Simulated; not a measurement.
(GaP)3/(MgS)1 wurtzite (10-10) superlattice on GaP (GaP and MgS held in this type, which need not be the stable form)

A (10-10) superlattice of 3 layers of GaP and 1 of MgS (both in the wurtzite type), in-plane lattice that of GaP; the cell holds Ga6P6Mg2S2 (GaP and MgS held in this type, which need not be the stable form).

Computed with PBE (plane waves to 420 eV, PAW). Scalar-relativistic, without spin–orbit coupling; PBE gaps are too small against experiment. Its k-point mesh 6×4×2, Fermi–Dirac width 0.01 eV.

period: 13.76 Å
in-plane lattice vector: 3.882 Å
strain of bulk MgS held on this lattice, in plane and along the normal: -4.26 and -1.49 %, then +2.97 %
PBE gap of the superlattice over the mesh and listed points off it: 1.51 eV

```xyz
16
Lattice="3.8820 0.0000 0.0000 0.0000 6.3958 0.0000 0.0000 0.0000 13.7638" Properties=species:S:1:pos:R:3 pbc="T T T"
Ga     0.0000     0.0436     0.1141
P      0.0000     2.3930     0.0127
Ga     1.9410     3.1322     1.1635
P      1.9410     5.5380     1.1389
Ga     1.9410    -0.0376     3.3857
P      1.9410     2.3537     3.4147
Ga     0.0000     3.1602     4.5277
P      0.0000     5.5516     4.4987
Ga     0.0000    -0.0657     6.7499
P      0.0000     2.3402     6.7746
Ga     1.9410     3.2414     7.7993
P      1.9410     5.5909     7.9008
Mg     1.9410     0.0676    10.2747
S      1.9410     2.5245    10.0916
Mg     0.0000     3.2655    11.4024
S      0.0000     5.7224    11.5856
```
